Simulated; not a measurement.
A computed series for Fe2O3: pressure series

Start from Fe₂O₃ in the corundum structure (space group R-3c, No. 167; ferromagnetic and low-spin, about 1 μB per Fe).

```
Fe2O3
1.0
    2.38616     1.37765     4.43686
   -2.38616     1.37765     4.43686
    0.00000    -2.75530     4.43686
Fe O
4 6
Direct
  0.34551   0.34551   0.34551
  0.15449   0.15449   0.15449
  0.65449   0.65449   0.65449
  0.84551   0.84551   0.84551
  0.56314   0.93686   0.25000
  0.25000   0.56314   0.93686
  0.93686   0.25000   0.56314
  0.43686   0.06314   0.75000
  0.75000   0.43686   0.06314
  0.06314   0.75000   0.43686
```

Cell and atoms are relaxed at each pressure.

Method: PBE, PAW, 420 eV (scalar-relativistic without spin-orbit coupling).

Notes on the quantities. enthalpy: H = E + PV relative to the base's energy.

| variant | enthalpy | c/a ratio | lattice parameter a |
|---|---|---|---|
| base | – | 2.789 | 4.772 Å |
| pressure 0.3 GPa | +0.02 eV/atom | 2.789 | 4.771 Å |
| pressure 0.7 GPa | +0.04 eV/atom | 2.789 | [?] |
| pressure 1.5 GPa | +0.08 eV/atom | 2.789 | [?] |
| pressure 3 GPa | +0.16 eV/atom | 2.790 | [?] |
| pressure 5 GPa | +0.27 eV/atom | 2.791 | [?] |

What belongs in the blanks?


- pressure 0.7 GPa, lattice parameter a: 4.768 Å
- pressure 1.5 GPa, lattice parameter a: 4.763 Å
- pressure 3 GPa, lattice parameter a: 4.754 Å
- pressure 5 GPa, lattice parameter a: 4.741 Å

Load acts through the strain it causes; cell and atoms are relaxed under it. Stability against distortions was not tested. Competing high-pressure phases were not computed. No Hubbard U is applied and the magnetic state is the run's own (Fe2O3 ferromagnetic); antiferromagnetic orders, some of which fit this same cell, were not tried and can change the gap and the lattice parameters. In its common phase, real Fe2O3 is a high-spin antiferromagnetic insulator at low temperature, with a clearly larger lattice parameter a than this low-spin state.
